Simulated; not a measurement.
Consider the surface energy of the Al5Sb5 slab, the mean of its two faces. Reaction: 5 AlSb (zinc blende) → cell A.

Cell A: a slab of composition Al5Sb5 built on AlSb (zinc blende, F-43m) (110), with 8 atoms on that crystal's sites, 10 atoms, rectangular cell of 4.40 × 6.23 Å (27.4 Å²), symmetry Pmm2 within 0.02 Å, 9.3 Å thick under 16 Å of vacuum, in-plane vectors held at the crystal's; planes from bottom to top: Sb | Al | AlSb × 3 | Al | Sb; spin state with PBE: run without spin, k-point mesh 7×5×1.
```xyz
10
Lattice="4.4022 0.0000 0.0000 0.0000 6.2257 0.0000 0.0000 0.0000 25.1325" Properties=species:S:1:pos:R:3 pbc="T T T"
Al     4.4022     5.8584     8.7302
Sb     2.2011     4.5875     7.9123
Al     2.2011     3.2867    10.2853
Sb     0.0000     1.7170    10.3787
Al     4.4022     0.1272    12.5663
Sb     2.2011     4.7711    12.5663
Al     2.2011     3.2867    14.8473
Sb     0.0000     1.7170    14.7539
Al     4.4022     5.8584    16.4024
Sb     2.2011     4.5875    17.2202
```

Reference: AlSb (zinc blende, F-43m), 2 atoms in the cell, the relaxed perfect crystal repeated, atoms not moved again, k-point mesh 7×5×14 on the run's own vectors.

All numbers come from an electronic-structure code, plane waves with PAW, its PAW set soft_1, cutoff 420 eV, 500 eV for r2SCAN. The structures are at rest with PBE, within the held lattices; other levels are single points on them. HSE06 runs on coarser k-point meshes, mended by the PBE difference between the two meshes. Neutral cells; Fermi-Dirac smearing of at most 0.05 eV in the solids, energies taken to zero width. The lattices are those relaxed with PBE or held as stated, so at other levels the solids can be strained, which adds to the spread. A dispersion term (D3(BJ), or D4 for r2SCAN) was computed beside these levels and is taken off wherever the name lacks it. Static lattices, no vibrational contributions. No structure search was made; lower ones may exist. Spin-orbit coupling is left out. No correction for cell size. Cell A has symmetry Pmm2 within 0.02 Å and got no random move, so less symmetric positions, which may lie lower, weren't tried.

### Question
Give the value at the level r2SCAN.

### Answer
0.65 J/m², for 5 AlSb (zinc blende) → cell A.

### Question
List the value at the remaining levels and say how far they part.

### Answer
| Method | value (J/m²) | less r2SCAN |
|---|---|---|
| PBE | 0.55 | -0.10 |
| HSE06 | 0.63 | -0.02 |

The levels shown span 0.10 J/m², from PBE (0.55) to r2SCAN (0.65).
